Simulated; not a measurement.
A calculation on CsCl-type AlPd (cell taken from a computed entry) returned lattice constant a 3.044 Å, cohesive energy 4.97 eV/atom.

Q: Which level of theory produced these numbers?
A. r²SCAN
B. LDA
C. r²SCAN+rVV10
D. PBE

A: C, r²SCAN+rVV10

The others give: PBE 3.076 Å, 4.44 eV/atom; LDA 3.016 Å, 5.46 eV/atom; r²SCAN 3.052 Å, 4.73 eV/atom.

Unless a cell is named, each level is at its own relaxed cell (LDA 13.72, PBE 14.55, r²SCAN 14.21, r²SCAN+rVV10 14.10 Å³/atom).

The crystal itself was run without spin with PBE, LDA, r²SCAN, r²SCAN+rVV10; a magnetic state was not tried in these runs.

Caveats: the relaxation could not lower the start's symmetry, so the cell can be a saddle point above a distorted one (PBE, LDA, r²SCAN, r²SCAN+rVV10). The program's density-functional and Hartree–Fock values are scalar-relativistic unless marked +SOC, with PAW data made under PBE.
